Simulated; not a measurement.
Take NaI in the rock salt structure (space group Fm-3m, No. 225) as the base.

```
CELL_PARAMETERS angstrom
      0.00000     3.26405     3.26405
      3.26405     0.00000     3.26405
      3.26405     3.26405     0.00000
ATOMIC_POSITIONS crystal
  Na 0.00000 0.00000 0.00000
  I  0.50000 0.50000 0.50000
```

Cartesian axes are those of the cell as printed.

The values are results of PBE, no SOC, not measurements.

Before the change:

The volume per atom comes out as 34.78 Å³. The valley order is Γ 3.58 eV; X along ⟨100⟩ 4.48 eV.

Now apply this change: biaxial strain +2.50 %, plane normal [001], relaxed out of plane (Cartesian); in-plane vectors clamped, the third vector and the atoms free.

**Question.** What does the calculation give for the volume per atom and valley order after the change?

**Answer.** The volume per atom goes up by 1.30 Å³ (34.78 Å³ → 36.08 Å³); the valley order (the lowest conduction-band minima on the path, energy above the VBM, named in the base's zone) becomes Γ 3.47 eV; X along [001] 4.42 eV; X along [100] 4.45 eV (base: Γ 3.58 eV; X along ⟨100⟩ 4.48 eV).

Spin-orbit coupling, missing from the scalar runs, can matter with I. The levels and masses belong to the bands next to the band gap. Stability against distortions was not tested.
